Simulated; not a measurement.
Cell and atoms of amorphous Si30N40W:

```
CELL_PARAMETERS angstrom
      9.30528     0.00000     0.00000
      0.00000     9.30528     0.00000
      0.00000     0.00000     9.30528
ATOMIC_POSITIONS crystal
  Si 0.12641 0.01832 0.72572
  Si 0.30413 0.77014 0.67850
  Si 0.56992 0.35064 0.52878
  Si 0.30397 0.03451 0.43514
  Si 0.61629 0.85648 0.84330
  Si 0.02494 0.57323 0.77779
  Si 0.53952 0.12761 0.08799
  Si 0.28907 0.27840 0.62853
  Si 0.35849 0.88173 0.91307
  Si 0.77164 0.12373 0.90427
  Si 0.07174 0.80908 0.54988
  Si 0.67091 0.10815 0.38436
  Si 0.64379 0.60930 0.30942
  Si 0.71770 0.58999 0.71468
  Si 0.42800 0.56012 0.51379
  Si 0.76917 0.92331 0.14633
  Si 0.97572 0.18989 0.14416
  Si 0.79956 0.95398 0.63247
  Si 0.18132 0.37583 0.41003
  Si 0.82767 0.57755 0.02429
  Si 0.17585 0.54007 0.08232
  Si 0.09581 0.27491 0.90881
  Si 0.28436 0.10541 0.14643
  Si 0.04615 0.81513 0.97809
  Si 0.54487 0.58452 0.99875
  Si 0.39991 0.40560 0.20820
  Si 0.84865 0.42069 0.50541
  Si 0.96373 0.57467 0.32341
  Si 0.55161 0.13348 0.76655
  Si 0.11111 0.84035 0.23274
  N  0.16312 0.92712 0.88244
  N  0.93593 0.68850 0.89933
  N  0.60344 0.20537 0.93359
  N  0.58092 0.51273 0.61611
  N  0.73920 0.94009 0.96085
  N  0.42417 0.22356 0.19885
  N  0.12022 0.46012 0.90124
  N  0.00818 0.41808 0.42163
  N  0.50007 0.75115 0.93836
  N  0.22620 0.45141 0.25007
  N  0.39022 0.50274 0.05309
  N  0.69080 0.09031 0.19734
  N  0.22759 0.93266 0.58235
  N  0.87865 0.49864 0.67511
  N  0.95885 0.89763 0.13144
  N  0.76590 0.96914 0.45665
  N  0.69418 0.54423 0.88891
  N  0.23472 0.20381 0.46541
  N  0.72411 0.27468 0.46880
  N  0.12960 0.68065 0.66687
  N  0.97652 0.93858 0.65041
  N  0.46919 0.24338 0.64611
  N  0.49466 0.01935 0.42788
  N  0.28271 0.44996 0.55698
  N  0.47612 0.96754 0.78075
  N  0.79621 0.57195 0.40380
  N  0.18144 0.73466 0.08859
  N  0.40081 0.00590 0.04892
  N  0.67319 0.56417 0.13526
  N  0.66474 0.80949 0.25753
  N  0.16768 0.20071 0.75088
  N  0.50319 0.45978 0.36548
  N  0.21677 0.98550 0.27892
  N  0.92130 0.21234 0.95384
  N  0.70044 0.78780 0.67983
  N  0.40509 0.73769 0.52072
  N  0.73284 0.09688 0.72441
  N  0.97181 0.53982 0.14224
  N  0.05246 0.74013 0.37802
  N  0.15266 0.20359 0.07083
  W  0.59525 0.83009 0.44773
```

Methods: PBE, scalar-relativistic without spin-orbit coupling; r2SCAN, scalar-relativistic without spin-orbit coupling; HSE06, scalar-relativistic without spin-orbit coupling. Neutral PBE cell, which sets geometry, pressure and energy: sampling: a 2×2×2 Γ-centred mesh; Fermi-Dirac width 0.02 eV; no spin polarisation. The usual formal charges leave 6 electrons over, so the level spacing at the Fermi energy parts defect or band states and needn't be the band gap. Exact exchange is cut at the faces of this 9 Å cell, which leaves hybrid gaps a finite-size error.

Preparation: random packing, a CHGNet melt and quench, and a DFT relaxation. N atoms were pushed apart during the dynamics, to hinder bonds among them. The hot cell started wider than the set density and was brought back towards it in steps. It is the lowest in DFT energy of 2 quenches. It is a model cell: composition and starting density were chosen by hand, and all elements were melted together. No dispersion term was used. Cooling ran many orders faster than in experiment, which tends to leave more defects and strain. One small periodic cell is one sample of the glass; other quenches scatter about these values. The volume was held where the preparation left it. Cycles of charging lowered its energy after that relaxation.

Task: Give the pressure, the energy against reference phases and the spacing of the highest filled and lowest empty levels.

Result: 
| Property | Result |
|---|---|
| Pressure on a 2×2×2 Γ-centred mesh | 2.88 GPa |
| Largest force and stress component on that mesh (the relaxation ran on the zone centre alone) | 0.18 eV/Å and 4.6 GPa |
| Energy relative to beta Si3N4 + bcc W (lowest mix at this level among the phases computed, not always the ambient ones) | 0.413 eV/atom |
| Level spacing at the Fermi energy on a 2×2×2 Γ-centred mesh (PBE) | 0.89 eV |
| Level spacing at the Fermi energy at the zone centre (PBE) | 1.05 eV |
| Level spacing at the Fermi energy at the zone centre (r2SCAN) | 1.21 eV |
| Level spacing at the Fermi energy at the zone centre (HSE06) | 1.77 eV |
| Distance between the nearest levels spread over more than a fifth of the atoms or a third of the atoms of their main element (six at least) (PBE, zone centre) | 1.68 eV |

Task: At PBE and the zone centre, how localised are the states just below and above the Fermi level (participation number: the atoms over which a state spreads)?

Result: The highest filled state is spread over 8.3 atoms' worth, largest on W71, with weights by element (charge in smoothed Voronoi cells) N 0.44, W 0.30, Si 0.26. The lowest empty state is spread over 5.0 atoms' worth, largest on W71, with weights by element (charge in smoothed Voronoi cells) W 0.42, N 0.41, Si 0.17.

At PBE the levels at the empty edge of the gap are localised (band-tail or defect states), and the nearest spread-out levels lie 1.7 eV apart at the zone centre.

Neighbours within Si-Si 2.60 Å, Si-N 2.16 Å, Si-W 2.74 Å, N-N 1.70 Å, N-W 2.56 Å, W-W 3.04 Å count as bonded. Two cations that share two anions don't count as bonded, nor two that share one unless they lie closer than Si-Si 2.38 Å, Si-W 2.66 Å, W-W 2.95 Å.

Added carriers, by PBE, scalar-relativistic without spin-orbit coupling on the zone centre alone. Charged cells keep the cell fixed and stand in a uniform background, with no image correction, at a width of 0.01 eV; where the count is odd the moment is locked at 1 μB, unless the neutral cell bore moments. Each starts from the undistorted neutral geometry alone. PBE's self-interaction favours spread-out carriers, so it can miss traps that a hybrid finds.

Task: What happens at PBE when the cell takes an extra electron and the atoms relax?

Result: Relaxation lowers the charged cell by 0.37 eV. The largest moves are Si13 0.15 Å, N60 0.15 Å, N59 0.10 Å, N62 0.09 Å. The level that holds the added charge spreads over 4.1 atoms' worth, most on W71 (weight 0.47): a localised (trapped) carrier, which neighbours of that atom can share. Bonds broken: Si13-N62. Made neutral again at that geometry, the cell lies +0.30 eV from the neutral start.

Task: What happens at PBE when the cell takes a hole and the atoms relax?

Result: Relaxation lowers the charged cell by 0.77 eV. The largest moves are Si3 0.74 Å, N62 0.60 Å, N52 0.26 Å, Si29 0.24 Å. The level that was emptied spreads over 3.9 atoms' worth, most on W71 (weight 0.49): a localised (trapped) carrier, which neighbours of that atom can share. Bonds broken: Si3-N62. Made neutral again at that geometry, the cell lies +0.57 eV from the neutral start (a closed shell was imposed there, with levels 0.12 eV apart, so this is an upper bound).

Ahead of the cycles of charging, a PBE run started with 1 μB on atoms that lack a bond or may hold spare charge kept moments, at no lower energy.
